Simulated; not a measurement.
CdSe under load (space group P6_3mc), PBE with spin-orbit coupling, rigid bands. Condition of this run: biaxial stress in the c plane of 2.1 GPa (compression positive) (the target of the relaxation). Band gap 0.48 eV, N_c = 4.75e17 cm⁻³ and N_v = 9.29e18 cm⁻³ at 300 K, conductivity masses along y (a = (4.20, 0.00, 0.00) Å; b = (-2.10, 3.63, 0.00) Å; c = (0.00, 0.00, 7.18) Å) of 0.0776 mₑ (electrons) and 0.407 mₑ (holes). Take k_BT = 0.02585 eV.

Task: Find the intrinsic carrier density and the intrinsic Fermi level.

Result: n_i = √(N_c N_v) exp(−E_g/2k_BT) = 2.10e18 × exp(−9.28) = 2.0e14 cm⁻³. The level lies (k_BT/2) ln(N_v/N_c) = 38 meV from mid-gap (positive towards the conduction band). Each 0.1 eV added to the gap lowers n_i by a factor of 6.9.

Task: What thermal injection velocity √(2k_BT/πm) limits a ballistic channel along the direction named?

Result: 1.93e7 cm/s for electrons and 8.43e6 cm/s for holes, a ratio of √(m_h/m_e) = 2.29, for dilute carriers.

Task: What built-in voltage has an abrupt junction with N_A = 1e17 and N_D = 1e17 cm⁻³, all dopants ionised?

Result: V_bi = E_g/e − (k_BT/e) ln(N_c N_v/(N_A N_D)) = 0.48 − 0.02585 × 6.09 = 0.32 V, for the computed gap.

Rigid bands with the computed gap; masses take one relaxation time for all states. Geometry: cell and atoms relaxed with PBEsol.
